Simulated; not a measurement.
Convergence test for ZrBr3 (P6_3/mcm, 8 atoms in the cell)

```xyz
8
Lattice="6.9890 0.0000 0.0000 -3.4945 6.0527 0.0000 0.0000 0.0000 6.2582" Properties=species:S:1:pos:R:3 pbc="T T T"
Zr     0.0000     0.0000     3.1291
Zr     0.0000     0.0000     0.0000
Br     4.7684     0.0000     4.6936
Br     2.2206     0.0000     1.5645
Br     2.3842     4.1296     1.5645
Br     1.1103     1.9231     4.6936
Br    -2.3842     4.1296     4.6936
Br    -1.1103     1.9231     1.5645
```

Level of theory: LDA (PW92), PAW files made with PBE (plane waves).

The starting cell comes from a database of computed structures (which also holds hypothetical and non-ambient phases and stackings), without a prior relaxation at this level. Its lattice was rescaled by a random factor within 2.5 % of one. In the base run, with a pressure of about -4 GPa the cell is away from its equilibrium volume at this level. The program's pressure includes its estimate of the finite-basis (Pulay) stress.

Held fixed: hamiltonian.xc = lda; hamiltonian.pseudopotentials = {kind: paw} (the program's default PAW files); scf.occupations.method = methfessel_paxton; scf.occupations.width = 0.1 eV.

ΔF is the free energy per atom less that of the last row (13 13 13).

```tsv
kpoints.mp_grid.grid	ΔF (meV/atom)	pressure (GPa)	largest force (eV/Å)	k-points	iterations
1 1 1	-77.5	-3.71	0.608	1	9
2 2 2	47.8	-3.42	0.531	4	10
3 3 3	-12.3	-3.48	0.584	6	9
4 4 4	7.3	-3.52	0.557	12	9
5 5 5	-3.0	-3.43	0.585	15	9
6 6 6	0.61	-3.52	0.557	28	9
7 7 7	-0.34	-3.42	0.583	32	9
9 9 9	0.33	-3.44	0.579	60	9
11 11 11	0.26	-3.45	0.575	96	9
13 13 13	0.00	-3.46	0.573	147	9
```

Energy within 0.5 meV/atom of the last row: from kpoints.mp_grid.grid = 7 7 7 on; the one before it is off by 0.61 meV/atom.

Keys are those of the program.
